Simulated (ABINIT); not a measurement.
## A short convergence ladder for TaS₂ (P-3m1, 3 atoms in the cell)

```xyz
3
Lattice="3.3930 0.0000 0.0000 -1.6965 2.9384 0.0000 0.0000 0.0000 6.1865" Properties=species:S:1:pos:R:3 pbc="T T T"
Ta     0.0000     0.0000     0.0000
S      1.6965     0.9795     4.6663
S      0.0000     1.9590     1.5201
```

Base method: PBEsol, PAW (JTH v2.0 PBE PAW, files made for PBE) (plane waves; ABINIT 10.0.3).

Base settings: pseudos = [Ta.GGA_PBE-JTH.xml, S.GGA_PBE-JTH.xml]; ecut = 571 eV; pawecutdg = 1143 eV; pawxcdev = 0; ixc = -116133; occopt = 7; tsmear = 0.1 eV; ngkpt = 5 5 3; nshiftk = 1; shiftk = 0 0 0.

Core times come from one kind of shared machine, to one figure; runs under 30 s give none.

**The force threshold of a relaxation**

On TaS2 (P3m1, 3 atoms in the cell): one atom moved by 0.15 angstrom.

In this ladder: ionmov = 22; ntime = 40.

The mesh stays at the base's, so the ladder's end is converged at best in this setting alone.

Only quantities that move along the ladder and can be compared are tabulated.

| tolmxf | free energy less the last step's (meV/atom) | largest force left (eV/Å) | relaxation steps | core time / last (rough) |
|---|---|---|---|---|
| 0.00389 Ha/bohr | 0.41 | 0.1972 | 3 | 0.6 |
| 0.00194 Ha/bohr | 0.07 | 0.0639 | 4 | 0.8 |
| 0.000972 Ha/bohr | 0.01 | 0.0292 | 5 | 0.9 |
| 0.000583 Ha/bohr | 0.01 | 0.0292 | 5 | 0.9 |
| 0.000389 Ha/bohr | 0.00 | 0.0011 | 6 | 0.8 |
| 0.000194 Ha/bohr | 0.00 | 0.0011 | 6 | 1.0 |
| 9.72e-05 Ha/bohr | 0.00 | 0.0011 | 6 | 0.9 |
| 3.89e-05 Ha/bohr | 0.00 | 0.0011 | 6 | 1 |
| 1.94e-05 Ha/bohr | 0.00 | 0.0000 | 7 | 1 |

Coarsest tolmxf that holds the free energy within 0.05 meV/atom of the last step, with all finer ones: 0.000972 Ha/bohr; the step before is off by 0.07 meV/atom.

Coarsest tolmxf that holds the largest force left within 0.01 eV/Å of the last step, with all finer ones: 0.000389 Ha/bohr; the step before is off by 0.029 eV/Å.

On the base run: the starting cell comes from a database of computed structures (which also holds hypothetical and non-ambient phases and stackings), without a prior relaxation at this level. Its lattice was rescaled by up to half a per cent. Spin polarisation is off; with an odd number of electrons in the cell that forces a metal, and a magnetic state may lie lower. The potentials were made for another functional than the one used. In the base run, with a pressure of about -4 GPa the cell is away from its equilibrium volume at this level. Without a gap this mesh is coarse (it stands for a supercell whose shortest vector is 17 Å).
